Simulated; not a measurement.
Cost and result by functional for the adsorption energy of H on the 1x1 (111) surface of rock-salt TiN (cut with top plane N), one in a 2x2 cell, started at the site 'top N', in the program (plane waves, PAW). Single points on the PBE structure, on one kind of machine; costs are rough ratios of the slab run's core time (references not counted) to the cheapest single point. r2SCAN's cost holds its higher cutoff (500 against 420 eV). Differences are taken against r2SCAN for comparison alone: no measured value is at hand, so the table doesn't rank accuracy.

Host crystal: rock-salt TiN, a metal or without a clear band gap (PBE).

Model: 29-atom slab, 6.9 Å thick at the start under the adsorbate (thin: gaps and levels are the slab's own), 5x5x1 mesh, Fermi-Dirac 0.1 eV, dipole correction, 12 atoms held, the rest relaxed; symmetry of the start imposed; no spin, no spin-orbit, no U, no dispersion correction. At the end it is bonded to N. In PBE it is, or lies within 0.03 eV of, the lowest of the starts that converged. These notes are the PBE run's. Adsorption energies are against ½ H2(g). A negative adsorption energy means that the adsorbate is more stable on the surface than in its reference.

```tsv
functional	relative cost	adsorption energy (eV)	less r2SCAN (eV)
RPBE	1	-0.92	0.10
r2SCAN	2	-1.02	0.00
PBE (the relaxed run's value)	–	-1.06	-0.04
```

The values span 0.14 eV, while the single points' costs differ by a factor of roughly 2. Differences are of unrounded values.

The program is a quantum-chemistry and plane-wave code.
